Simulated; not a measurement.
The program is run on Zr2CoS4 (Cm, 7 atoms in the cell), and the run fails. The aim is a self-consistent single point with DFT, PBEsol, plane waves, PAW files made with PBE.

The input file:

Input:
```yaml
# Zr2CoS5
crystal:
  lattice:
    - [6.621175, -1.830220, 0.000000]
    - [6.621175, 1.830220, 0.000000]
    - [-2.975947, 0.000000, 5.582408]
  atoms:
    - { symbol: Zr, position_ang: [5.148041, 0.000000, 2.747717] }
    - { symbol: Zr, position_ang: [13.193909, 0.000000, 0.030257] }
    - { symbol: Co, position_ang: [1.312301, 0.000000, 5.563819], spin: 3.0 }
    - { symbol: S, position_ang: [7.430147, 0.000000, 1.625821] }
    - { symbol: S, position_ang: [-0.675840, 0.000000, 4.390229] }
    - { symbol: S, position_ang: [2.851271, 0.000000, 3.923205] }
    - { symbol: S, position_ang: [10.853951, -0.000000, 1.127032] }
    - { symbol: S, position_ang: [7.456530, 0.009471, 1.427796] }
kpoints:
  mp_grid:
    grid: [5, 5, 3]
hamiltonian:
  xc: pbesol
  pseudopotentials:
    paw: { folder: ./paw }
    kind: paw
magnetization:
  spin_polarized: true
scf:
  occupations:
    method: gaussian
    width: 0.1
output:
  forces: true
  eigenvalues: true
  stress: true
```

Output, abridged:

```
SCF iter   1: F=—  HF=-15948.328746 eV  |F-HF|=—  |Δ(HF+E_count)|=         —  Δρ=2.66e-1 (↑2.66e-1 ↓2.53e-1)  dr2=5.30e2  dr2_m=1.26e0  M=1.885 μB ∫|m|=2.480 μB  β_m=0.30  ethr=3.10e-3  ⟨swp⟩=17.6  Hψ=31486  notcnv=0  defer=1
Mixer restart at iter 1: flushing history
all-band conjugate gradients solve this SCF's bands
preconditioner: auto → Kerker (q_TF=auto, 2.450 Å⁻¹)
   [... lines left out ...]
SCF iter  28: F=-15836.484065 eV  HF=-15836.484065 eV  |F-HF|=4.21e-8  |Δ(HF+E_count)|=   1.57e-8  Δρ=3.41e-6 (↑2.24e-6 ↓3.41e-6)  dr2=4.91e-8  dr2_m=1.22e-9  M=4.971 μB ∫|m|=5.695 μB  ethr=8.88e-11  ⟨swp⟩=16.1  Hψ=21149  notcnv=0
Error: refused after 28 iterations: one_centre_occupation = 4.30e0 (threshold 2.00e0); read on the S atom at site 7 (counted from 0), in its partial waves of l = 2. The loop had accepted its state. The figure is how many electrons the atom's PAW partial-wave expansion lays in one spin orbital inside its sphere. Of a state that the partial waves describe, at an atom whose sphere does not reach far into another's, it is at most what a level can hold: about one, and more with the corrected tetrahedra; the threshold leaves room over one. Most likely the run has filled a ghost state, a level that the dataset's projectors bind and the atom lacks (a dataset that is sound under one [...]
```

Q: What caused this, and what should be changed?

A: The fault is one atom entered twice. Two nuclei at or near one point give a huge ion-ion repulsion and overlapping cores, and the electron count is too high as well. To fix it, remove the duplicate atom. The run ended without a result after 28 iterations.

The sound input it was made from differs as follows (other fixes are possible):
```diff
-# Zr2CoS5
+# Zr2CoS4
-    - { symbol: S, position_ang: [7.456530, 0.009471, 1.427796] }
```

With that input, the run converged in 14 iterations: free energy E − TS (on the zero of these files) -16899.5668 eV; Fermi level (on the code's own zero) 9.89 eV; pressure -4.06 GPa; largest force (vector length) 0.226 eV/Å; size of the cell's spin moment 0.91 μB (DFT, PBEsol, plane waves, PAW files made with PBE).

On the sound input: the starting cell comes from a database of computed structures (which also holds hypothetical and non-ambient phases and stackings), without a prior relaxation at this level. With one magnetic atom in the cell only a parallel order is possible. With a pressure of about -4 GPa the cell is away from its equilibrium volume at this level. The program's pressure includes its estimate of the finite-basis (Pulay) stress. Without a gap this mesh is coarse (it stands for a supercell whose shortest vector is 18 Å).
